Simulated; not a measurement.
We consider Li3Bi (Fm-3m, No. 225, 4 atoms in the cell; start mp-23222), described by PBE0 (PAW).

Settings: plane-wave cutoff 460 eV, 6×6×6 k mesh, Fermi–Dirac smearing 0.01 eV, scalar-relativistic PAW data made under PBE.

Cell (relaxed with PBEsol):

```
BiLi3
1.0
    0.00000     3.32637     3.32637
    3.32637     0.00000     3.32637
    3.32637     3.32637     0.00000
Li Bi
3 1
Direct
  0.75000   0.75000   0.75000
  0.25000   0.25000   0.25000
  0.50000   0.50000   0.50000
  0.00000   0.00000   0.00000
```

Question: Give the computed band gap and smallest direct gap on the k points sampled.

Answer: 
- band gap = 1.39 eV
- smallest direct gap on the k points sampled = 2.24 eV

Note: cell and atoms aren't relaxed at this level (pressure 0.3 GPa).

Spin–orbit coupling is not included; with these elements it can move the gap by several tenths of an eV or more.

The computed numbers hold no vibrational or temperature effects.

A start named mp-… is a Materials Project structure, which need not be a measured phase.
